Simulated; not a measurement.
composition Si15Sb, cell Si60Sb4, held well above this temperature first [in the run: it was liquid; mean temperature 1755 K (target 1670 K); density 2.80 g/cm³; one k-point, which a denser mesh shifts by 0.1 GPa in pressure and 0.10 eV/Å in forces]. The solute's share, one atom in sixteen, is far above doping levels in devices. Bonds are counted up to Sb-Sb 4.22 Å, Sb-Si 3.90 Å, Si-Si 3.22 Å.

What distribution of Si-Sb-Si angles does PBE give?

mean 94°, standard deviation 35°.
```
angle (°) | p (1/°)
      1.5 |  0.0000
      4.5 |  0.0000
      7.5 |  0.0000
     10.5 |  0.0000
     13.5 |  0.0000
     16.5 |  0.0000
     19.5 |  0.0000
     22.5 |  0.0000
     25.5 |  0.0000
     28.5 |  0.0000
     31.5 |  0.0001
     34.5 | #### 0.0015
     37.5 | ############### 0.0058
     40.5 | ########################### 0.0103
     43.5 | ############################## 0.0115
     46.5 | ############################# 0.0110
     49.5 | ######################## 0.0090
     52.5 | #################### 0.0076
     55.5 | #################### 0.0075
     58.5 | ################## 0.0069
     61.5 | #################### 0.0078
     64.5 | #################### 0.0077
     67.5 | ##################### 0.0079
     70.5 | #################### 0.0077
     73.5 | ####################### 0.0089
     76.5 | ####################### 0.0090
     79.5 | ######################### 0.0096
     82.5 | ######################### 0.0095
     85.5 | ######################## 0.0091
     88.5 | ########################### 0.0105
     91.5 | ######################### 0.0095
     94.5 | ####################### 0.0089
     97.5 | ####################### 0.0088
    100.5 | ######################## 0.0093
    103.5 | ####################### 0.0088
    106.5 | ####################### 0.0089
    109.5 | ####################### 0.0087
    112.5 | ###################### 0.0082
    115.5 | ##################### 0.0080
    118.5 | #################### 0.0077
    121.5 | ##################### 0.0081
    124.5 | ##################### 0.0079
    127.5 | ################### 0.0072
    130.5 | ################# 0.0066
    133.5 | ################## 0.0069
    136.5 | ################ 0.0060
    139.5 | ############### 0.0059
    142.5 | ################ 0.0060
    145.5 | ############# 0.0050
    148.5 | ############# 0.0050
    151.5 | ############ 0.0044
    154.5 | ########### 0.0042
    157.5 | ######### 0.0033
    160.5 | ####### 0.0027
    163.5 | ####### 0.0025
    166.5 | ###### 0.0022
    169.5 | #### 0.0016
    172.5 | ### 0.0012
    175.5 | ## 0.0006
    178.5 | # 0.0002
```
